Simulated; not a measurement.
Results of HSE06 (PAW) for ZnO (model structure, started from the litharge type, P4/nmm, No. 129, 4 atoms in the cell).

Settings: plane-wave cutoff 460 eV, 6×6×8 k mesh (along the axes of the cell as run), Fermi–Dirac smearing 0.05 eV, scalar-relativistic PAW data made under PBE.

Cell (relaxed with PBE-D3(BJ)):

```cif
data_O2Zn2
_chemical_formula_sum 'Zn2 O2'
_space_group_name_H-M_alt 'P 1'
_space_group_IT_number 1
_cell_length_a 3.97386
_cell_length_b 3.97386
_cell_length_c 3.41467
_cell_angle_alpha 90.000
_cell_angle_beta 90.000
_cell_angle_gamma 90.000
loop_
_space_group_symop_operation_xyz
  'x, y, z'
loop_
_atom_site_label
_atom_site_type_symbol
_atom_site_fract_x
_atom_site_fract_y
_atom_site_fract_z
_atom_site_occupancy
Zn1 Zn 0.50000 0.00000 0.08619 1
Zn2 Zn 0.00000 0.50000 0.91381 1
O1 O 0.00000 0.00000 0.00000 1
O2 O 0.50000 0.50000 0.00000 1
```

**Question.** What does this level give for the band gap and smallest direct gap on the k points sampled?

**Answer.** 
band gap: 1.10 eV (on the SCF k mesh) (indirect)
smallest direct gap on the k points sampled: 2.37 eV

Note: PBE has no gap here, and a hybrid on a coarse mesh can open a false one; the relaxation could raise the start's symmetry but not lower it, so the cell can be a saddle point; cell and atoms aren't relaxed at this level (pressure -1.3 GPa).

Computed values are for the static lattice.

A model structure was made by putting elements into a prototype or built by hand; it is no filed structure, need not be a known phase, and can be a saddle point held by its symmetry.
